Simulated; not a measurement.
PtS (model structure, started from the PtS type, P4₂/mmc, No. 131, 4 atoms in the cell) was calculated with PBEsol (plane waves, PAW).

Numerical settings: plane-wave cutoff 500 eV, 12×12×8 k mesh (along the axes of the cell as run), Fermi–Dirac smearing 0.05 eV, scalar-relativistic PAW data made under PBE.

Cell (relaxed at this level):

Space group P4₂/mmc (No. 131); a = b = 3.475 Å, c = 6.068 Å, α = β = γ = 90.00°

| atom | site | symmetry | x | y | z |
|---|---|---|---|---|---|
| Pt | 2c | mmm. | 0.0000 | 0.5000 | 0.0000 |
| S | 2e | -4m2 | 0.0000 | 0.0000 | 0.2500 |

**Question.** Give the computed band gap.

**Answer.** 
- band gap = 0.52 eV (on the SCF k mesh)

Spin–orbit coupling is not included.

Static lattice: no zero-point or thermal effects.

Computing time: about 70 core-seconds (a rough figure).

A model structure was made by putting elements into a prototype or built by hand; here it ended with the formula and space group of a phase in our tables.
